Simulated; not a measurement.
Formation energy of the bound charge states of O on the P site (broken-bond start) in zinc-blende BP (start: the P site; started 0.95 Å off site, one bond broken; 64-site cell, 2×2×2 shifted sampling) against the Fermi level, B-rich (Δμ(P) = -0.61 eV, Δμ(O) = -3.78 eV, bounded by B12P2 (R-3m), B6P (R-3m), B2O3 (P3_121); only phases computed here count, gases as isolated molecules at 0 K). Method: PBE, PAW (plane waves to 420 eV).

Cell and caveats: 64-site cell; 2×2×2 shifted k-points; host gap 1.25 eV; charged states image-corrected; not converged in cell size; flagged in the runs: a strain field that reaches the edge of the cell.

Left out: charge −1 (level within 0.1 eV of a band edge or past it).

```csv
E_F − E_VBM (eV),q = +1,q = 0
0.00,3.96,4.39
0.16,4.11,4.39
0.31,4.27,4.39
0.47,4.43,4.39
0.62,4.58,4.39
0.78,4.74,4.39
0.94,4.89,4.39
1.09,5.05,4.39
1.25,5.21,4.39
```

Crossings of the lowest lines: (+1/0) at 0.43 eV.
